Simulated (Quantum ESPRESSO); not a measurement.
A self-consistent single point of C (P-1, 2 atoms in the cell) with Quantum ESPRESSO

Method of the run: PBE, SSSP 1.1.2 efficiency (PBE) pseudopotentials (plane waves; Quantum ESPRESSO).

Input as run:

```fortran
&CONTROL
   calculation = 'scf',
   prefix = 'scf',
   outdir = './out',
   pseudo_dir = './',
   tprnfor = .true.,
   tstress = .true.,
/
&SYSTEM
   ibrav = 0,
   nat = 2,
   ntyp = 1,
   ecutwfc = 45,
   ecutrho = 360,
   occupations = 'smearing',
   smearing = 'methfessel-paxton',
   degauss = 0.0036749,
/
&ELECTRONS
   conv_thr = 1e-10,
   mixing_beta = 0.5,
/
ATOMIC_SPECIES
C     12.0110  C.pbe-n-kjpaw_psl.1.0.0.UPF
CELL_PARAMETERS {angstrom}
   2.18163300     0.00000000     0.00000000
  -1.09081600     1.88934900     0.00000000
   0.00000000     0.00000000     3.54208500
ATOMIC_POSITIONS {bohr}
C     0.01719431    2.41145512    1.65189959
C     2.04415107    1.15889704    5.04167097
K_POINTS {automatic}
12 12 6  0 0 0
```

The program printed (abridged):

```
     file C.pbe-n-kjpaw_psl.1.0.0.UPF: wavefunction(s)  2S 2P renormalized
     Message from routine setup:
     using ibrav=0 with symmetry is DISCOURAGED, use correct ibrav instead
     G-vector sticks info
     --------------------
     sticks:   dense  smooth     PW     G-vecs:    dense   smooth      PW
     Sum         421     211     73                11429     3995     785

     bravais-lattice index     =            0
     lattice parameter (alat)  =       4.1227  a.u.
     unit-cell volume          =      98.5257 (a.u.)^3
     number of atoms/cell      =            2
     number of atomic types    =            1
     number of electrons       =         8.00
     number of Kohn-Sham states=            8
     kinetic-energy cutoff     =      45.0000  Ry
     charge density cutoff     =     360.0000  Ry
     scf convergence threshold =      1.0E-10
     mixing beta               =       0.5000
     number of iterations used =            8  plain     mixing
     Exchange-correlation= SLA  PW   PBX  PBC
                           (   1   4   3   4   0   0   0)

     crystal axes: (cart. coord. in units of alat)
               a(1) = (   1.000000   0.000000   0.000000 )
               a(2) = (  -0.500000   0.866025   0.000000 )
               a(3) = (   0.000000   0.000000   1.623593 )

     reciprocal axes: (cart. coord. in units 2 pi/alat)
               b(1) = (  1.000000  0.577350 -0.000000 )
               b(2) = (  0.000000  1.154701  0.000000 )
               b(3) = (  0.000000 -0.000000  0.615918 )

     ./C.pbe-n-kjpaw_psl.1.0.0.UPF
     Pseudo is Projector augmented-wave + core cor, Zval =  4.0
     Shape of augmentation charge: PSQ
     Using radial grid of 1073 points,  4 beta functions with:
     Q(r) pseudized with 0 coefficients

     atomic species   valence    mass     pseudopotential
     C                 4.00    12.01100     C ( 1.00)

      2 Sym. Ops., with inversion, found

   Cartesian axes

     site n.     atom                  positions (alat units)
         1        C      tau(   1) = (   0.0041707   0.5849229   0.4006850  )
         2        C      tau(   2) = (   0.4958296   0.2811022   1.2229084  )

     number of k points=   436  Methfessel-Paxton smearing, width (Ry)=  0.0037

     Number of k-points >= 100: set verbosity='high' to print them.

     Dense  grid:    11429 G-vectors     FFT dimensions: (  25,  25,  45)

     Smooth grid:     3995 G-vectors     FFT dimensions: (  18,  18,  30)

     Initial potential from superposition of free atoms

     starting charge       7.9999, renormalised to       8.0000

     Self-consistent Calculation

     iteration #  1     ecut=    45.00 Ry     beta= 0.50
     Davidson diagonalization with overlap
     ethr =  1.00E-02,  avg # of iterations =  2.0

     Threshold (ethr) on eigenvalues was too large:
     Diagonalizing with lowered threshold

     Davidson diagonalization with overlap
     ethr =  1.98E-05,  avg # of iterations =  2.0

     total energy              =     -36.22501510 Ry
     estimated scf accuracy    <       0.00153940 Ry

     iteration #  2     ecut=    45.00 Ry     beta= 0.50
     Davidson diagonalization with overlap
     ethr =  1.92E-05,  avg # of iterations =  1.0

     total energy              =     -36.22504641 Ry
     estimated scf accuracy    <       0.00026850 Ry

     iteration #  3     ecut=    45.00 Ry     beta= 0.50
     Davidson diagonalization with overlap
     ethr =  3.36E-06,  avg # of iterations =  1.9

     total energy              =     -36.22507617 Ry
     estimated scf accuracy    <       0.00000546 Ry

   [... 2 blocks of this kind left out ...]

     iteration #  6     ecut=    45.00 Ry     beta= 0.50
     Davidson diagonalization with overlap
     ethr =  2.59E-10,  avg # of iterations =  2.0

     total energy              =     -36.22507702 Ry
     estimated scf accuracy    <          1.6E-09 Ry

     iteration #  7     ecut=    45.00 Ry     beta= 0.50
     Davidson diagonalization with overlap
     ethr =  1.94E-11,  avg # of iterations =  1.3

     End of self-consistent calculation

     Number of k-points >= 100: set verbosity='high' to print the bands.

     the Fermi energy is    10.1296 ev

!    total energy              =     -36.22507702 Ry
     estimated scf accuracy    <          3.5E-11 Ry
     smearing contrib. (-TS)   =      -0.00000593 Ry
     internal energy E=F+TS    =     -36.22507109 Ry

     The total energy is F=E-TS. E is the sum of the following terms:
     one-electron contribution =       9.18731530 Ry
     hartree contribution      =       0.79582906 Ry
     xc contribution           =      -8.60153028 Ry
     ewald contribution        =     -25.20744279 Ry
     one-center paw contrib.   =     -12.39924237 Ry

     convergence has been achieved in   7 iterations

     Forces acting on atoms (cartesian axes, Ry/au):

     atom    1 type  1   force =     0.00258066    0.00634003   -0.00971469
     atom    2 type  1   force =    -0.00258066   -0.00634003    0.00971469

     Total force =     0.016807     Total SCF correction =     0.000014

          total   stress  (Ry/bohr**3)                   (kbar)     P=      -72.33
  -0.00035249   0.00000607   0.00000865          -51.85        0.89        1.27
   0.00000607  -0.00037098  -0.00000093            0.89      -54.57       -0.14
   0.00000865  -0.00000093  -0.00075168            1.27       -0.14     -110.58

   JOB DONE.
```

The run converged in 7 iterations.

The starting cell was generated: these elements placed on a structure prototype, without a prior relaxation; it need not be a known phase or ordering of this composition. Its atoms were displaced at random from the sites of space group no. 194. With a pressure of about -7 GPa the cell is away from its equilibrium volume at this level. The off-diagonal (shear) stresses printed here aren't reliable: Quantum ESPRESSO has a known fault in them with PAW pseudopotentials.

Cost on one core of a shared machine: roughly 30 s.
